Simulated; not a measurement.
Density of states of LaAlO₃ (Pm-3m) below the valence band maximum, PBEsol with spin-orbit coupling, rigid bands; cell volume 53.7 Å³.

(energy from edge (eV), 10⁻³ states/eV/cell): (0.006, 207); (0.031, 1550); (0.056, 1850); (0.081, 2110); (0.106, 2390); (0.131, 2720); (0.156, 3080); (0.181, 3460); (0.206, 3890); (0.231, 4470); (0.256, 5320); (0.281, 5130); (0.319, 4850); (0.344, 4690); (0.369, 4550); (0.394, 4410); (0.419, 4280); (0.444, 4160); (0.469, 4020); (0.494, 3800); (0.519, 3840); (0.544, 3900); (0.569, 3840); (0.594, 3800)

Task: What effective density of states at 300 K does this give (∫ g(E) exp(−E/k_BT) dE, both spins, divided by the cell's size)?

Result: 4.5e20 cm⁻³, a density-of-states mass of 6.9 mₑ, valleys and band degeneracy included.

Geometry: cell and atoms relaxed with PBEsol.

LaAlO3 (Pm-3m): a high-temperature phase held by its symmetry.
